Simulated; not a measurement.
# How the surface energy of the (101) face (lowest termination tried) of rutile MgH2 moves with the method

No measured value is used here.

```tsv
level (code)	value (J/m²)
PBE	0.57
PBEsol	0.66
r²SCAN	0.68
```

Computed faces are unreconstructed. Each level is taken at its own relaxed cell. The program's density-functional and Hartree–Fock values are scalar-relativistic unless marked +SOC, with PAW data made under PBE.

The program is a first-principles code.
